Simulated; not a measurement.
A periodic model of partly ordered Ti21O40 on rock-salt TiN (001): The first 64 atoms are the crystal; the cell repeats, so the film has two interfaces. The lateral cell is the crystal's; the film's thickness and make-up were set by hand, and it can trade atoms with the crystal's faces. No test for moments was run.

The film was packed at random, melted and quenched on the CHGNet potential while the crystal's atoms were held, annealed with the faces free, and all was then relaxed with DFT. O and N atoms were pushed apart under 1.9 Å during the dynamics, to hinder bonds among them. The hot cell started wider than the set density and was brought back towards it in steps. It is the lowest in DFT energy of 8 quenches. It is a model cell: composition and starting density were chosen by hand. No dispersion term was used.

```yaml
crystal:
  lattice:
    - [8.49380, 0.00000, 0.00000]
    - [0.00000, 8.49380, 0.00000]
    - [0.00000, 0.00000, 19.48602]
  atoms:
    - { symbol: N, position: [0.25525, 0.00859, 0.01532] }
    - { symbol: N, position: [0.00541, 0.26010, 0.01748] }
    - { symbol: N, position: [0.25479, 0.50804, 0.01594] }
    - { symbol: N, position: [0.00195, 0.76010, 0.02079] }
    - { symbol: N, position: [0.75393, 0.01036, 0.01838] }
    - { symbol: N, position: [0.50648, 0.25766, 0.01371] }
    - { symbol: N, position: [0.75334, 0.51418, 0.01540] }
    - { symbol: N, position: [0.50277, 0.75822, 0.02195] }
    - { symbol: N, position: [0.25514, 0.25680, 0.12489] }
    - { symbol: N, position: [0.00455, 0.00723, 0.12659] }
    - { symbol: N, position: [0.25447, 0.75683, 0.12776] }
    - { symbol: N, position: [0.00435, 0.50793, 0.12525] }
    - { symbol: N, position: [0.75490, 0.25756, 0.12558] }
    - { symbol: N, position: [0.50481, 0.00637, 0.12576] }
    - { symbol: N, position: [0.75404, 0.75790, 0.12683] }
    - { symbol: N, position: [0.50470, 0.50701, 0.12638] }
    - { symbol: N, position: [0.25542, 0.00493, 0.23556] }
    - { symbol: N, position: [0.00560, 0.25528, 0.23509] }
    - { symbol: N, position: [0.25481, 0.50433, 0.23526] }
    - { symbol: N, position: [0.00554, 0.75494, 0.23566] }
    - { symbol: N, position: [0.75516, 0.00519, 0.23760] }
    - { symbol: N, position: [0.50515, 0.25473, 0.23497] }
    - { symbol: N, position: [0.75512, 0.50466, 0.23578] }
    - { symbol: N, position: [0.50517, 0.75520, 0.23732] }
    - { symbol: N, position: [0.25624, 0.25286, 0.34020] }
    - { symbol: N, position: [0.00707, 0.00472, 0.34603] }
    - { symbol: N, position: [0.25609, 0.75178, 0.34619] }
    - { symbol: N, position: [0.00527, 0.50197, 0.34278] }
    - { symbol: N, position: [0.75608, 0.25251, 0.34214] }
    - { symbol: N, position: [0.50603, 0.00365, 0.34395] }
    - { symbol: N, position: [0.75561, 0.75205, 0.34535] }
    - { symbol: N, position: [0.50343, 0.50020, 0.34666] }
    - { symbol: Ti, position: [0.99931, 0.99915, 0.01942] }
    - { symbol: Ti, position: [0.25309, 0.25794, 0.01812] }
    - { symbol: Ti, position: [0.00131, 0.52184, 0.01948] }
    - { symbol: Ti, position: [0.25330, 0.75876, 0.01876] }
    - { symbol: Ti, position: [0.50879, 0.99718, 0.02114] }
    - { symbol: Ti, position: [0.75769, 0.25204, 0.02046] }
    - { symbol: Ti, position: [0.50698, 0.51955, 0.01878] }
    - { symbol: Ti, position: [0.75301, 0.76719, 0.01818] }
    - { symbol: Ti, position: [0.00606, 0.25714, 0.12636] }
    - { symbol: Ti, position: [0.25395, 0.00646, 0.12584] }
    - { symbol: Ti, position: [0.00449, 0.75758, 0.12995] }
    - { symbol: Ti, position: [0.25515, 0.50748, 0.12476] }
    - { symbol: Ti, position: [0.50439, 0.25780, 0.12453] }
    - { symbol: Ti, position: [0.75550, 0.00681, 0.12896] }
    - { symbol: Ti, position: [0.50375, 0.75524, 0.13000] }
    - { symbol: Ti, position: [0.75395, 0.50969, 0.12671] }
    - { symbol: Ti, position: [0.00587, 0.00604, 0.23567] }
    - { symbol: Ti, position: [0.25638, 0.25489, 0.23231] }
    - { symbol: Ti, position: [0.00444, 0.50447, 0.23322] }
    - { symbol: Ti, position: [0.25566, 0.75427, 0.23809] }
    - { symbol: Ti, position: [0.50495, 0.00580, 0.23309] }
    - { symbol: Ti, position: [0.75473, 0.25543, 0.23233] }
    - { symbol: Ti, position: [0.50520, 0.50377, 0.23654] }
    - { symbol: Ti, position: [0.75472, 0.75453, 0.23659] }
    - { symbol: Ti, position: [0.00576, 0.25882, 0.34147] }
    - { symbol: Ti, position: [0.26108, 0.01215, 0.34324] }
    - { symbol: Ti, position: [0.00418, 0.74539, 0.34029] }
    - { symbol: Ti, position: [0.24839, 0.49305, 0.34225] }
    - { symbol: Ti, position: [0.50602, 0.24589, 0.34445] }
    - { symbol: Ti, position: [0.75084, 0.01320, 0.34423] }
    - { symbol: Ti, position: [0.50731, 0.76324, 0.34357] }
    - { symbol: Ti, position: [0.76030, 0.49199, 0.34289] }
    - { symbol: Ti, position: [0.33770, 0.90465, 0.73204] }
    - { symbol: Ti, position: [0.75173, 0.53828, 0.90084] }
    - { symbol: Ti, position: [0.64355, 0.92372, 0.84826] }
    - { symbol: Ti, position: [0.78702, 0.74662, 0.45442] }
    - { symbol: Ti, position: [0.24296, 0.97726, 0.90747] }
    - { symbol: Ti, position: [0.02840, 0.82852, 0.60642] }
    - { symbol: Ti, position: [0.46511, 0.12454, 0.52671] }
    - { symbol: Ti, position: [0.28877, 0.47293, 0.72765] }
    - { symbol: Ti, position: [0.75834, 0.72047, 0.74300] }
    - { symbol: Ti, position: [0.99559, 0.25821, 0.90522] }
    - { symbol: Ti, position: [0.24770, 0.52929, 0.90916] }
    - { symbol: Ti, position: [0.14331, 0.35569, 0.51112] }
    - { symbol: Ti, position: [0.84768, 0.21293, 0.60232] }
    - { symbol: Ti, position: [0.00504, 0.01611, 0.45313] }
    - { symbol: Ti, position: [0.51321, 0.49283, 0.45086] }
    - { symbol: Ti, position: [0.25322, 0.75551, 0.44967] }
    - { symbol: Ti, position: [0.52580, 0.25564, 0.91005] }
    - { symbol: Ti, position: [0.06253, 0.13094, 0.73727] }
    - { symbol: Ti, position: [0.61327, 0.21092, 0.72386] }
    - { symbol: Ti, position: [0.73674, 0.57764, 0.61018] }
    - { symbol: Ti, position: [0.42300, 0.72558, 0.59866] }
    - { symbol: O, position: [0.51999, 0.81676, 0.79172] }
    - { symbol: O, position: [0.61804, 0.15231, 0.81495] }
    - { symbol: O, position: [0.50689, 0.48760, 0.91049] }
    - { symbol: O, position: [0.47850, 0.37675, 0.73155] }
    - { symbol: O, position: [0.14096, 0.94391, 0.67910] }
    - { symbol: O, position: [0.49905, 0.26021, 0.44859] }
    - { symbol: O, position: [0.48883, 0.73102, 0.44684] }
    - { symbol: O, position: [0.47590, 0.05485, 0.69743] }
    - { symbol: O, position: [0.25483, 0.26903, 0.91175] }
    - { symbol: O, position: [0.76046, 0.28979, 0.91524] }
    - { symbol: O, position: [0.61444, 0.71015, 0.66398] }
    - { symbol: O, position: [0.01277, 0.76768, 0.44535] }
    - { symbol: O, position: [0.73493, 0.52289, 0.44665] }
    - { symbol: O, position: [0.29478, 0.24142, 0.55548] }
    - { symbol: O, position: [0.02710, 0.02989, 0.91758] }
    - { symbol: O, position: [0.15920, 0.30048, 0.70199] }
    - { symbol: O, position: [0.48215, 0.01919, 0.91407] }
    - { symbol: O, position: [0.85748, 0.12515, 0.68987] }
    - { symbol: O, position: [0.45742, 0.91720, 0.56207] }
    - { symbol: O, position: [0.73774, 0.38297, 0.65397] }
    - { symbol: O, position: [0.53551, 0.55736, 0.55679] }
    - { symbol: O, position: [0.24120, 0.51902, 0.81158] }
    - { symbol: O, position: [0.72387, 0.76224, 0.91356] }
    - { symbol: O, position: [0.76370, 0.56182, 0.80582] }
    - { symbol: O, position: [0.81863, 0.89201, 0.79101] }
    - { symbol: O, position: [0.25026, 0.75631, 0.91155] }
    - { symbol: O, position: [0.98770, 0.22508, 0.81384] }
    - { symbol: O, position: [0.00462, 0.49555, 0.91406] }
    - { symbol: O, position: [0.31702, 0.68239, 0.68740] }
    - { symbol: O, position: [0.77686, 0.97238, 0.44713] }
    - { symbol: O, position: [0.03073, 0.23924, 0.44789] }
    - { symbol: O, position: [0.24125, 0.98332, 0.44991] }
    - { symbol: O, position: [0.19974, 0.73587, 0.56113] }
    - { symbol: O, position: [0.97710, 0.38248, 0.56868] }
    - { symbol: O, position: [0.25694, 0.50893, 0.45655] }
    - { symbol: O, position: [0.65384, 0.17125, 0.56653] }
    - { symbol: O, position: [0.97609, 0.02080, 0.55987] }
    - { symbol: O, position: [0.84209, 0.72294, 0.55087] }
    - { symbol: O, position: [0.23221, 0.00548, 0.80199] }
    - { symbol: O, position: [0.91469, 0.69400, 0.67514] }
```

Computed with PBE, scalar-relativistic without spin-orbit coupling (plane waves to 420 eV, PAW). Sampling: a 3×3×1 Γ-centred mesh; Fermi-Dirac width 0.1 eV; no spin polarisation. On the 2D mesh stress components reach 4.6 GPa and force components 0.17 eV/Å. The crystal spans z = 0.3 to 6.8 Å (c = 19.5 Å).

The simulated quench (nominally 240 K/ps over its main leg) is rapid and tends to freeze in more defects than a deposited or slowly cooled glass has. A cell of this size samples the disorder only roughly.

log10 of the states by slice (weights in the atoms' Voronoi cells, binned by the atoms' height, so slices without atoms are blank; states per eV and 1 Å slice, plus 0.01; Gaussian width 0.15 eV), x = z in Å, y = E - EF in eV:

```
|@ @ @ @ @*#%*%#*#@ |
|@ @ @ @ @##%*%#*#@ |
|% % % % @#%%*%#*#@ |
|% % % % @*#%*%#*#@ |
|% % % % %*#%+%***% |
|% % % % #+*#=*++=% |
|% % % % #-=+:=-=-# |
|# # # # *:--.-:-.* |
|# # # # +.:. ..:.+ |
|# # # # = :. . : + |
|# # # # +.:. . : + |
|* # # * = .  . : = |
|* * * * = .    : = |
|+ + + + - .    . = |
|+ = = + - .    . - |
|* + + * = =.== - = |
|# * * # *:#=##:*.* |
|% # # % #-%+#%=#:# |
|% # # % %-%+#%=%-% |
|% # % % %-%+%%+%=% |
|% % % @ %=%*#%+@=% |
|@ % % @ %=%*#%+%=% |
|@ % % @ %=%*#%+%=@ |
|@ % % @ %=%*#%+%=% |
|@ @ @ @ %=%*#%+%+@ |
|@ @ @ @ %=%*#%*%+% |
|@ @ @ @ @=%##%*%+% |
|% @ @ % @+@##%*%+@ |
|% % % % @+@##@*@+@ |
|% % % % @+@#%@*@+@ |
```
Scale: ten equal steps from -2.000 (start of ' ') to 1.382 (end of '@'), in the order ' .:-=+*#%@'; x runs from 0.513 to 19.0, y from -6.00 (bottom) to 1.25 (top).

The crystal has no gap. Summed from the Fermi level, the states in the middle of the film pass 0.03 per atom as follows. The filled states do so 1.9 eV below the Fermi level and the empty ones 0.1 eV above. The filled figure is no band edge: the map shows thin film states right up to the Fermi level and almost none near -1.9 eV, where the running sum of these thin states merely crosses the threshold. The film's dense filled states lie deeper: the sum passes 0.2 per atom only at -3.0 eV. Neither threshold figure is a measured barrier. Semilocal gaps of insulators fall short by up to several eV.
